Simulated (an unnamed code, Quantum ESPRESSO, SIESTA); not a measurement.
Code comparison for LuIn3 (Pm-3m, 4 atoms in the cell)

Self-consistent single point.

```
LuIn3
1.0
    4.57392     0.00000     0.00000
    0.00000     4.57392     0.00000
    0.00000     0.00000     4.57392
Lu In
1 3
Direct
  0.00000   0.00000   0.00000
  0.50000   0.00000   0.50000
  0.00000   0.50000   0.50000
  0.50000   0.50000   0.00000
```

Shared settings, as the unnamed code writes them: kpoints.mp_grid.grid = 7 7 7; scf.occupations.method = fermi_dirac; scf.occupations.width = 0.05 eV. Potentials and cutoffs stand in the table.

```tsv
code	model	pressure (GPa)	cutoff
SIESTA	GGA PBEsol, numerical atomic orbitals DZP, PseudoDojo PBEsol standard norm-conserving potentials (rewritten from UPF to PSML)	-2.58	grid 400 Ry
Quantum ESPRESSO	PBEsol, PSlibrary ultrasoft (PBE) pseudopotentials	-3.20	50 Ry
unnamed code	PBEsol, default PAW files made with PBE	-1.86	420 eV
```

On the unnamed code's run: spin-orbit coupling is off.

The spread over the programs that give each value: pressure within 1.34 GPa. The programs don't treat the same electrons: Quantum ESPRESSO's Lu potential keeps the filled 4f shell in the frozen core (50 electrons in the cell), while the unnamed code and SIESTA treat it as valence (64 electrons). The spread therefore includes differences between the potentials, not only between the codes.

SIESTA uses small atom-centred bases, whose incompleteness enters pressures, forces and empty levels differently from a plane-wave cutoff. The unnamed code's pressure is given at a fixed set of plane waves, as the other plane-wave codes print theirs; with its correction for the finite basis it is -1.82 GPa.

On the base mesh (6 6 6) the same programs gave: the unnamed code pressure -2.15 GPa; Quantum ESPRESSO pressure -3.44 GPa; SIESTA pressure -2.87 GPa.

The starting cell comes from a database of computed structures (which also holds hypothetical and non-ambient phases and stackings), without a prior relaxation at this level.

Left out of this page: Elk (not drawn, or without a comparable value).

Keys are those of the unnamed code.
